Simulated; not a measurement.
A periodic model of amorphous Ge$_{48}$N$_{64}$: The frame is taken from the quench, at a set temperature of 300 K (mean kinetic temperature of the stretch 313 K), run with the CHGNet potential and a short-range wall. N atoms were pushed apart under 1.9 Å during the dynamics, to hinder bonds among them. The volume is set by the preparation, not predicted. It is a model cell: composition and starting density were chosen by hand, and all elements were melted together. Levels lie close to the Fermi energy in this frame, and no moments were tried. The stretch lasted under a few ps.

```
CELL_PARAMETERS angstrom
     11.42891     0.00000     0.00000
      0.00000    11.42891     0.00000
      0.00000     0.00000    11.42891
ATOMIC_POSITIONS crystal
  Ge 0.88544 0.96554 0.90013
  Ge 0.13806 0.56783 0.76457
  Ge 0.12331 0.21426 0.33145
  Ge 0.40482 0.64143 0.77031
  Ge 0.44420 0.39298 0.59799
  Ge 0.93679 0.80226 0.23477
  Ge 0.68111 0.33370 0.89563
  Ge 0.88675 0.71613 0.77640
  Ge 0.86300 0.48313 0.90301
  Ge 0.71386 0.42304 0.13701
  Ge 0.45633 0.34985 0.32177
  Ge 0.63554 0.06123 0.96048
  Ge 0.36670 0.59901 0.18727
  Ge 0.77148 0.04013 0.63778
  Ge 0.16945 0.78655 0.84336
  Ge 0.85683 0.83559 0.46235
  Ge 0.24717 0.46697 0.97534
  Ge 0.08812 0.96789 0.40364
  Ge 0.89422 0.26247 0.22164
  Ge 0.02769 0.91321 0.66066
  Ge 0.52422 0.86585 0.40825
  Ge 0.05914 0.11354 0.07635
  Ge 0.73388 0.04162 0.15059
  Ge 0.49080 0.59465 0.39627
  Ge 0.64795 0.16365 0.43093
  Ge 0.45393 0.88805 0.14186
  Ge 0.37759 0.08553 0.34376
  Ge 0.52635 0.57272 0.99183
  Ge 0.46620 0.89802 0.85911
  Ge 0.79600 0.31222 0.64054
  Ge 0.05374 0.38896 0.11560
  Ge 0.67276 0.68501 0.22770
  Ge 0.42847 0.23188 0.89890
  Ge 0.27125 0.00165 0.98540
  Ge 0.03364 0.68557 0.44406
  Ge 0.06679 0.28574 0.84192
  Ge 0.32675 0.88115 0.62780
  Ge 0.28948 0.77362 0.36998
  Ge 0.76658 0.73585 0.02380
  Ge 0.48454 0.12165 0.63278
  Ge 0.97966 0.41289 0.45035
  Ge 0.74561 0.42078 0.38284
  Ge 0.29060 0.23136 0.12955
  Ge 0.02075 0.64247 0.04175
  Ge 0.24338 0.50274 0.46818
  Ge 0.65759 0.54508 0.73526
  Ge 0.02825 0.17957 0.61068
  Ge 0.28374 0.12785 0.73416
  N  0.46869 0.50173 0.26545
  N  0.25558 0.65224 0.84322
  N  0.58834 0.99328 0.09909
  N  0.76519 0.17314 0.55744
  N  0.33963 0.04176 0.61986
  N  0.86629 0.59523 0.03005
  N  0.61043 0.95551 0.83254
  N  0.31798 0.62138 0.38567
  N  0.90484 0.00081 0.74252
  N  0.35068 0.37208 0.45548
  N  0.61604 0.31792 0.36787
  N  0.93320 0.92659 0.34959
  N  0.15641 0.42305 0.84118
  N  0.89691 0.69876 0.36633
  N  0.24378 0.54263 0.62946
  N  0.58908 0.71947 0.36150
  N  0.17562 0.32874 0.21826
  N  0.41239 0.21477 0.23783
  N  0.35673 0.08786 0.87720
  N  0.32746 0.31785 0.99308
  N  0.60616 0.69788 0.06619
  N  0.61598 0.43405 0.01264
  N  0.38006 0.87859 0.99492
  N  0.77692 0.79452 0.17514
  N  0.42845 0.80957 0.73424
  N  0.54623 0.51317 0.54090
  N  0.58341 0.20904 0.91787
  N  0.57549 0.62057 0.61515
  N  0.13995 0.81658 0.40494
  N  0.40148 0.24048 0.71746
  N  0.89709 0.39692 0.31383
  N  0.79561 0.06448 0.99222
  N  0.20408 0.07858 0.36798
  N  0.75607 0.26396 0.14300
  N  0.11972 0.52086 0.06360
  N  0.81099 0.57682 0.77135
  N  0.03356 0.68745 0.86387
  N  0.82401 0.43195 0.52577
  N  0.17368 0.85614 0.70117
  N  0.93321 0.26124 0.71771
  N  0.06363 0.28055 0.47828
  N  0.44708 0.95462 0.29447
  N  0.93741 0.77629 0.60830
  N  0.08633 0.53731 0.45291
  N  0.48851 0.11635 0.46225
  N  0.05590 0.77544 0.12918
  N  0.21491 0.08566 0.10528
  N  0.80732 0.81849 0.88181
  N  0.14566 0.91982 0.93875
  N  0.13546 0.18013 0.73682
  N  0.37294 0.75645 0.21549
  N  0.66517 0.95183 0.43060
  N  0.72555 0.88830 0.52760
  N  0.04439 0.25838 0.00715
  N  0.67713 0.37237 0.73256
  N  0.37252 0.55433 0.03625
  N  0.54819 0.58805 0.83684
  N  0.04823 0.02466 0.55017
  N  0.36228 0.50009 0.69045
  N  0.70744 0.53026 0.25872
  N  0.00528 0.15020 0.23150
  N  0.01859 0.98337 0.98516
  N  0.39080 0.82418 0.49133
  N  0.61850 0.04155 0.70324
```

The numbers are results of PBE, scalar-relativistic without spin-orbit coupling (plane waves to 420 eV, PAW), not measurements. Sampling: the zone centre alone; Fermi-Dirac width 0.02 eV; no spin polarisation. One k-point is coarse where levels lie close to the Fermi energy, as here: forces can move by some tenths of an eV/Å on a denser mesh.

Problem. What static pressure (without the ions' kinetic part) does the frame have on this sampling and cutoff?

Solution. 1.50 GPa

Problem. List the forces that the calculation returns.

Solution. 
| atom | Fx | Fy | Fz |
|---|---|---|---|
| Ge1 | -1.47 | 0.10 | -0.10 |
| Ge2 | -0.25 | -2.08 | -0.94 |
| Ge3 | 0.06 | 0.86 | 0.03 |
| Ge4 | 1.28 | -0.53 | -1.95 |
| Ge5 | -0.50 | -0.92 | 0.12 |
| Ge6 | -0.28 | -0.15 | -0.55 |
| Ge7 | 1.66 | -0.01 | 0.34 |
| Ge8 | 0.12 | 0.61 | -0.30 |
| Ge9 | 1.10 | -1.20 | -0.10 |
| Ge10 | -0.05 | -0.75 | -0.03 |
| Ge11 | -0.09 | -0.46 | 0.81 |
| Ge12 | -0.36 | -0.01 | -2.52 |
| Ge13 | -1.09 | 0.04 | 0.95 |
| Ge14 | -0.60 | -3.72 | 1.28 |
| Ge15 | -1.12 | 0.81 | 1.43 |
| Ge16 | 0.46 | -0.87 | 0.04 |
| Ge17 | 0.27 | -0.18 | -1.30 |
| Ge18 | -1.24 | 0.66 | -0.35 |
| Ge19 | -0.35 | 1.77 | -1.02 |
| Ge20 | -1.27 | 0.16 | -0.08 |
| Ge21 | 1.85 | 1.13 | 0.25 |
| Ge22 | -0.86 | 0.34 | 0.07 |
| Ge23 | 2.00 | -0.20 | 3.32 |
| Ge24 | 0.10 | -0.39 | 2.30 |
| Ge25 | -0.60 | -1.14 | -0.72 |
| Ge26 | 1.00 | -0.05 | 0.58 |
| Ge27 | -0.62 | 1.50 | 0.61 |
| Ge28 | 1.69 | -1.06 | 0.54 |
| Ge29 | -0.17 | 0.56 | -0.38 |
| Ge30 | 0.85 | 1.35 | 0.05 |
| Ge31 | -2.31 | -2.06 | 1.51 |
| Ge32 | -0.73 | -0.37 | 0.43 |
| Ge33 | -0.33 | 0.90 | -1.31 |
| Ge34 | -0.12 | -0.62 | -0.24 |
| Ge35 | 0.53 | 0.68 | 0.82 |
| Ge36 | -0.90 | 0.32 | 0.13 |
| Ge37 | -0.16 | -0.14 | 0.26 |
| Ge38 | 1.13 | 1.17 | -0.51 |
| Ge39 | 0.44 | -0.56 | -1.22 |
| Ge40 | 1.19 | -0.97 | -1.77 |
| Ge41 | -1.51 | 0.21 | 0.74 |
| Ge42 | -0.47 | 0.85 | -0.12 |
| Ge43 | -0.81 | 1.81 | 0.89 |
| Ge44 | -0.22 | 2.22 | 0.26 |
| Ge45 | 0.78 | -0.49 | 1.24 |
| Ge46 | 1.16 | -0.42 | -2.39 |
| Ge47 | 1.12 | 0.11 | -0.13 |
| Ge48 | -2.79 | 1.19 | 0.99 |
| N49 | 0.36 | -0.78 | -1.17 |
| N50 | 1.28 | -0.18 | 0.58 |
| N51 | -1.57 | -0.61 | -1.03 |
| N52 | -0.73 | 1.18 | -1.43 |
| N53 | 0.19 | -1.82 | -0.20 |
| N54 | -1.41 | 0.23 | -0.06 |
| N55 | 0.22 | 2.11 | -1.25 |
| N56 | 0.00 | -1.86 | -0.05 |
| N57 | 0.26 | -0.19 | -0.55 |
| N58 | -0.06 | 0.21 | 0.28 |
| N59 | 0.51 | -0.36 | 0.79 |
| N60 | 1.22 | 0.76 | -0.69 |
| N61 | 0.43 | 0.57 | 0.31 |
| N62 | -0.62 | 0.04 | 0.49 |
| N63 | 2.33 | -0.73 | 0.12 |
| N64 | -0.62 | 0.38 | 0.04 |
| N65 | 1.95 | -1.01 | 0.18 |
| N66 | -0.53 | -0.41 | 0.09 |
| N67 | -0.36 | -1.36 | 0.12 |
| N68 | -0.06 | -0.79 | 0.59 |
| N69 | -0.06 | -0.19 | 0.69 |
| N70 | -0.50 | 1.10 | 0.27 |
| N71 | 0.20 | -0.01 | 0.39 |
| N72 | 1.49 | 1.04 | -0.11 |
| N73 | -0.72 | -0.70 | 0.22 |
| N74 | 1.66 | 3.88 | -1.56 |
| N75 | -0.45 | -0.86 | 0.43 |
| N76 | -0.43 | -2.98 | -0.92 |
| N77 | 0.49 | -1.72 | 0.38 |
| N78 | 1.27 | 1.56 | 0.68 |
| N79 | -0.78 | -0.99 | 0.03 |
| N80 | -0.41 | -0.23 | -0.52 |
| N81 | 1.44 | 0.37 | -0.55 |
| N82 | 0.06 | 1.13 | 0.11 |
| N83 | 2.04 | 0.32 | 0.05 |
| N84 | 0.20 | 0.29 | 0.35 |
| N85 | 0.11 | 0.10 | -1.05 |
| N86 | 0.88 | -0.47 | 0.87 |
| N87 | 0.74 | 0.21 | -1.15 |
| N88 | -0.24 | 0.63 | -0.22 |
| N89 | 0.55 | -1.38 | -0.29 |
| N90 | -0.24 | -0.63 | -1.69 |
| N91 | 1.24 | 0.01 | 0.35 |
| N92 | -0.62 | -0.45 | -0.51 |
| N93 | 0.92 | 1.34 | 1.69 |
| N94 | -1.05 | -1.16 | 0.50 |
| N95 | 1.42 | 0.49 | 0.44 |
| N96 | 0.57 | -0.39 | 0.89 |
| N97 | -2.33 | 0.86 | 0.46 |
| N98 | 0.41 | -0.47 | 0.09 |
| N99 | -0.53 | 0.60 | 0.39 |
| N100 | -0.38 | -1.17 | 0.96 |
| N101 | -0.86 | 3.19 | -0.24 |
| N102 | 0.56 | -0.34 | -2.88 |
| N103 | -1.79 | 1.01 | 0.26 |
| N104 | 0.15 | 0.43 | -0.55 |
| N105 | -2.89 | 1.16 | 1.73 |
| N106 | -0.46 | 0.70 | 0.09 |
| N107 | -3.43 | 2.15 | -0.06 |
| N108 | 0.24 | -0.77 | -0.17 |
| N109 | -0.44 | -0.90 | 0.06 |
| N110 | 2.96 | -1.16 | -0.44 |
| N111 | -0.86 | -0.24 | -0.26 |
| N112 | -0.44 | -0.74 | 1.70 |
(forces in eV/Å)
